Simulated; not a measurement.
Data:

```
BAs
1.0
    3.43884     0.00000     0.00000
    0.00000     3.43884     0.00000
    1.71942    -1.71942     2.35910
B As
1 1
Direct
  0.00000   0.00000   0.00000
  0.75000   0.75000   0.50000
```

No spin polarisation.

All numbers come from PBEsol (plane waves to 420 eV, PAW, scalar-relativistic without spin-orbit coupling). k-mesh 12×12×12 (Γ-centred); smearing 0.05 eV (Fermi–Dirac).

Question: Predict the electron mass, hole mass and valence-band top at Γ.

Answer: 
- Electron mass = 1.1 mₑ along k, 0.21 mₑ across (off the special points)
- Hole mass = 0.21 mₑ (at Γ)
- Valence-band top at Γ (three highest levels, from the VBM) = 0.00, -0.28, -0.28 eV

The levels and masses belong to the bands next to the band gap. The cells carry an imposed strain or load. Masses are band curvatures over ±0.01 Å⁻¹ around the edge. Along k means along the line from Γ to the band edge. No phonon test of stability was made. The cell was made from BAs in the zinc blende structure (space group F-43m, No. 216) by this change: biaxial strain +2.00 %, plane normal [001], relaxed out of plane.

The program is a first-principles code.
